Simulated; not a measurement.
End structure of H on the 1x1 (001) (indexed on the two-atom tetragonal cell) surface of TiAl (cut with top plane Al), one in a 2x2 cell, started at the site 'bridge Al-Al (span 2.8 Å)':

```
CELL_PARAMETERS angstrom
      5.65099     0.00000     0.00000
      0.00000     5.65099     0.00000
      0.00000     0.00000    27.50000
ATOMIC_POSITIONS crystal
  Al 0.00000 0.00000 0.35580
  Al 0.00000 0.50000 0.35580
  Al 0.50000 0.00000 0.35580
  Al 0.50000 0.50000 0.35580
  Ti 0.25000 0.25000 0.42511
  Ti 0.25000 0.75000 0.42511
  Ti 0.75000 0.25000 0.42511
  Ti 0.75000 0.75000 0.42511
  Al 0.00000 0.99652 0.49989
  Al 0.00000 0.50348 0.49989
  Al 0.50000 0.99698 0.49997
  Al 0.50000 0.50302 0.49997
  Ti 0.24812 0.25000 0.57272
  Ti 0.24789 0.75000 0.57714
  Ti 0.75188 0.25000 0.57272
  Ti 0.75211 0.75000 0.57714
  Al 0.00000 0.01389 0.64646
  Al 0.00000 0.48611 0.64646
  Al 0.50000 0.00626 0.64250
  Al 0.50000 0.49374 0.64250
  H  0.00000 0.25000 0.69182
```

Slab: 21 atoms, 7.9 Å thick at the start under the adsorbate (thin: gaps and levels are the slab's own); k 5x5x1, smearing 0.1 eV, dipole-corrected; single point; on the structure that PBE left under its start's symmetry; no spin, no spin-orbit, no U, no dispersion correction. At the end it is bonded to 2 Al. In PBE this state lies 0.08 eV over the lowest of the starts that converged ('top Al').

A negative adsorption energy means that the adsorbate is more stable on the surface than in its reference.

### Question
What is the computed change of the step from the bottom to the top vacuum level, against the clean slab (r2SCAN, at the PBE geometry)?

### Answer
-0.062 eV

### Question
Estimate the adsorption energy against ½ H2(g) at the same level that r2SCAN, at the PBE geometry returns for this input.

### Answer
-19 kJ/mol

### Question
What is the computed work function of the top face (r2SCAN, at the PBE geometry)?

### Answer
4.07 eV

### Question
Predict the change of the work function from r2SCAN, at the PBE geometry.

### Answer
-0.074 eV
